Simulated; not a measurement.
Input and output of a self-consistent single point for CuCl (P6_3mc, 4 atoms in the cell) (unnamed code)

Level of theory: HSE06, default PAW files made with PBE (plane waves; the unnamed code).

Input as run:

Unnamed-code input:
```yaml
crystal:
  lattice:
    - [3.78107000, 0.00000000, 0.00000000]
    - [-1.89053500, 3.27450300, 0.00000000]
    - [0.00000000, 0.00000000, 6.21719000]
  atoms:
    - { symbol: Cu, position_ang: [1.89053689, 1.09149991, 5.43457012] }
    - { symbol: Cu, position_ang: [-0.00000189, 2.18300309, 2.32597512] }
    - { symbol: Cl, position_ang: [1.89053689, 1.09149991, 3.11406613] }
    - { symbol: Cl, position_ang: [-0.00000189, 2.18300309, 0.00547113] }
basis:
  ecutwfc: 420.0
kpoints:
  mp_grid: { grid: [6, 6, 3] }
hamiltonian:
  xc: hse06
  pseudopotentials: { kind: paw }
scf:
  occupations: { method: fixed }
output:
  forces: true
  eigenvalues: true
  stress: true
```

Output, abridged:

```
WARN the atoms were moved onto the symmetric positions of the space group found under crystal.symmetry.tolerance 1.0e-5 (fractional …
WARN output.stress: scf.convergence.dr2_threshold = 1e-7 eV (the SCF's general default) is looser than the 4e-10 eV advised for a printed stress (1e-10 eV for …
WARN output.stress: scf.exx.energy_threshold = 1e-6 eV is looser than the 4e-8 eV advised for a stress under a hybrid functional (1e-8 eV for each atom of the …
WARN dft: RAYON_NUM_THREADS=1 ignored (pool sized by the plan → 1); use --threads N
Pseudopotentials: kind: paw
Pseudopotential: Cu, paw, valence charge 19
Pseudopotential: Cl, paw, valence charge 7
davidson cushion auto → on  (no smearing: the cushion is to keep the highest requested band from converging to the state above it …
Crystal: 4 atoms, lattice volume = 76.976 Å³
Basis set: ecut = 420 eV, 1521 PW (Γ), exchange–correlation on 54×54×90 points (8 copies of the dense FFT grid, shifted against one another)
Bands: 32, of which v1, the nominal top of the filled ones, is band 26 counted from 1 (25 counted from 0)
Symmetry: 12 space group operations
Space group: P63mc (ITA 186), of the structure as read, at distance tolerance 4.3e-5 Å
k-points: 14 of 108 (time reversal used)
PAW frozen core: Cu, regenerated for the run's functional, and the local potential with it
PAW frozen core: Cl, regenerated for the run's functional, and the local potential with it
Initial density: superposition of atomic densities (neutral atoms: chi_scale 0, normalization atom), corrected by the library's trained network
Initial wavefunctions: pseudopotential atomic-orbital guess
Eigensolver: davidson
Functional: x = pbe(κ = 0.804, μ = 0.2195149727645171), c = pbe(β = 0.06672455060314922), warm-up for x = pbe(κ = 0.804, μ = 0.2195149727645171) + 0.25 (exact − pbe) at short range (hse, ω = 0.20786987370883472 Å⁻¹), c = pbe(β = [...]
   [... inner SCF lines left out ...]
SCF 1 stopped early in 4 iterations: F = -15410.838998 eV  dr2 = 5.82e-6
Functional: x = pbe(κ = 0.804, μ = 0.2195149727645171) + 0.25 (exact − pbe) at short range (hse, ω = 0.20786987370883472 Å⁻¹), c = pbe(β = 0.06672455060314922); HSE06 as pw.x's `hse` composes it (authors' and Libxc's form: `xc: wpbeh`)
Exchange kernel: α = 0.2500, screened, ω = 0.2079 Å⁻¹, Wigner–Seitz truncation, v(0) = 1045.5038 eV·Å³, q-mesh 6×6×3, nearest image of the exchange supercell L = 18.65 Å, pair-density grid 18×18×30, without the augmentation charges, whose exchange [...]
SCF 2 stopped early in 7 iterations: F = -15411.046471 eV  dr2 = 1.86e-6
hybrid outer 1: dexx = +2.924e-2 eV, tail = 1.54e-4 eV
Exchange kernel: α = 0.2500, screened, ω = 0.2079 Å⁻¹, Wigner–Seitz truncation, v(0) = 1045.5038 eV·Å³, q-mesh 6×6×3, nearest image of the exchange supercell L = 18.65 Å, pair-density grid 18×18×30, without the augmentation charges, whose exchange [...]
SCF 3 converged in 7 iterations: F = -15411.045983 eV  dr2 = 1.25e-10
hybrid outer 2: dexx = +1.063e-6 eV, tail = 9.73e-8 eV, Δε = 6.93e-3 eV (about 2.49e-4 eV left of the loop's levels), ΔF = 6.94e-4 eV/Å (tail 3.63e-4)
Exchange kernel: α = 0.2500, screened, ω = 0.2079 Å⁻¹, Wigner–Seitz truncation, v(0) = 1045.5038 eV·Å³, q-mesh 6×6×3, nearest image of the exchange supercell L = 18.65 Å, pair-density grid 18×18×30, without the augmentation charges, whose exchange [...]
SCF 4 converged in 4 iterations: F = -15411.045982 eV  dr2 = 7.50e-12
hybrid outer 3: dexx = +1.873e-9 eV, tail = 3.53e-10 eV, Δε = 2.52e-4 eV (about 1.67e-5 eV left of the loop's levels), ΔF = 5.19e-5 eV/Å (tail 4.84e-5)
hybrid SCF converged: 3 outer / 18 inner (+4 warm-up), last move |dexx| = 1.87e-9 eV, tail = 3.53e-10 eV
Stability not checked (fock_operator)
Free energy (F): -15411.045982 eV
Frozen-core exchange: fock
Harris-Foulkes:  -15411.045982 eV  (|F-HF|=6.37e-11)
Internal energy: -15411.045982 eV  (E = F + TS)
E sigma→0 (E₀):  -15411.045982 eV
Fermi energy:    6.501144 eV
--- Per-component energies (eV) ---
  E_band       = -1154.309937
  E_kinetic    = 926.543790
  E_local      = -11709.213997  (includes V_loc(G=0)·N_el)
  E_nonlocal   = 893.228672
  E_hartree    = 5177.739634
  E_xc         = -311.160260
  E_vxc        = -372.463319  (∫ρ·V_xc dr)
  E_exx        = -250.196119  (= α·E_x^exact, valence–valence)
  E_paw        = -4519.001383  (= ΣΔE_a)
  E_vpaw       = -747.493035  (= ΣTr[D̂ρ^β])
  E_aug_tail   = 0.000726  (compensation charges beyond the density's cutoff)
  E_ewald      = -5618.314214
  E_core_change = -0.672832  (= ΣΔE_core)
  E_smearing   = -0.000000  (= −TS)
  E_closure    = -0.000000  (closes the sum)
  Σ components = -15411.045982   (vs F -15411.045982, Δ=1.82e-12)
--- Forces (eV/Å), atoms counted from 1 ---
  atom   1  Cu    -0.00000000    -0.00000000    -0.02120791
  atom   2  Cu    -0.00000000     0.00000000    -0.02120791
  atom   3  Cl     0.00000000     0.00000000     0.02120526
  atom   4  Cl    -0.00000000    -0.00000000     0.02120526
  max |Σ_I F_I| component: 5.29e-6 eV/Å
--- Stress (GPa, compression-positive) ---
        2.626146       0.000000       0.000000
        0.000000       2.626146       0.000000
        0.000000       0.000000       2.560218
  P = ⅓ Tr σ = 2.6042 GPa (26.042 kbar)
  The stress holds the Pulay correction. Without it, at fixed plane waves, as pw.x and ABINIT print it: P = 2.4477 GPa
--- Band table (eV; the first three rows and the last of 14) ---
  k-point 0: bands = ["-109.4563", "-109.4562", "-65.3377", "-65.3377", "-65.3377", "-65.3377", "-65.3373", "-65.3373", "-11.6230", "-11.1076", "-0.1991", "1.3859", "1.4176", "1.4176", "1.4709", "1.4709", "4.4495", "4.4495", "4.6487", "4.6487", [...]
  k-point 1: bands = ["-109.4562", "-109.4562", "-65.3377", "-65.3377", "-65.3377", "-65.3377", "-65.3373", "-65.3373", "-11.5013", "-11.2440", "0.1527", "0.9356", "1.4252", "1.4252", "1.4516", "1.4516", "4.5118", "4.5118", "4.6143", "4.6143", [...]
  k-point 2: bands = ["-109.4562", "-109.4562", "-65.3377", "-65.3377", "-65.3377", "-65.3376", "-65.3373", "-65.3372", "-11.5127", "-11.0530", "0.0000", "1.0411", "1.1677", "1.4155", "1.4161", "1.4869", "4.3667", "4.4470", "4.5408", "4.6692", [...]
  k-point 13: bands = ["-109.4562", "-109.4562", "-65.3379", "-65.3379", "-65.3374", "-65.3374", "-65.3373", "-65.3373", "-10.9737", "-10.9737", "0.2380", "0.2380", "0.6781", "0.8347", "1.5336", "1.5336", "4.3519", "4.4370", "4.5790", "4.5790", [...]
```

The run converged, with 22 iterations in all over 4 SCF loops.

The starting cell comes from a database of computed structures (which also holds hypothetical and non-ambient phases and stackings), without a prior relaxation at this level. The unnamed code's pressure includes its estimate of the finite-basis (Pulay) stress.

Cost on one core of a shared machine: roughly 2 min.
